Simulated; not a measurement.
**AgI in the wurtzite structure (space group P6_3mc, No. 186)**

AgI has the hexagonal space group P6₃mc (No. 186), the wurtzite structure, Pearson symbol hP4. Conventional cell: a = b = 4.6506 Å, c = 7.5968 Å, α = β = 90.00°, γ = 120.00°. Ag on 2b has 4 I at 2.848 Å (tetrahedral). I on 2b has 4 Ag at 2.848 Å (tetrahedral). (Neighbours: up to the widest gap in distance over summed covalent radii, below 1.35, at either atom; cation-cation and far metal-metal contacts left out.)

Calculations: r2SCAN (PAW; 500 eV plane waves; no spin-orbit coupling). k-mesh 8×8×5 (Γ-centred); smearing 0.05 eV (Fermi–Dirac).

| Quantity | Value |
|---|---|
| Volume per atom | 35.57 Å³ |
| Density | 5.48 g/cm³ |
| Band gap | 1.86 eV, direct at Γ |
| Electron mass | 0.19 mₑ along c, 0.21 mₑ across |
| Lowest conduction-band minima above the VBM | Γ 1.86 eV |
| Total energy | -7566.292 eV/atom (σ→0; compares only within this code and set-up) |

Spin-orbit coupling, missing from the scalar runs, can matter with I. Effective masses come from finite differences of ±0.01 Å⁻¹. No phonon test of stability was made.
